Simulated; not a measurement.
The parent structure is KZnF₃ in the cubic perovskite structure (space group Pm-3m, No. 221; a = 4.127 Å). Axes: x, y, z lie along the cube axes.

All numbers come from plane-wave PAW DFT at the PBE level (unnamed code 420 eV), without spin-orbit coupling.

Base values:

```
Item                          Value
-------------------  --------------
Smallest direct gap         5.22 eV
Electron mass        0.44 mₑ (at Γ)
```

It is then changed as follows: biaxial strain −1.20 %, plane normal [001], relaxed out of plane (Cartesian); in-plane vectors clamped, the third vector and the atoms free.

Q: Predict the new smallest direct gap.

A: The smallest direct gap grows by 0.10 eV (5.22 eV → 5.32 eV).

Q: What does the calculation give for the out-of-plane strain after the change?

A: The out-of-plane strain comes out as +1.03 %.

Q: Predict the new electron mass.

A: The electron mass is still 0.44 mₑ (at Γ).

Masses are band curvatures over ±0.01 Å⁻¹ around the edge. Stability against distortions was not tested. Many cubic perovskites are stable only at high temperature; tilts and polar distortions were not tested.
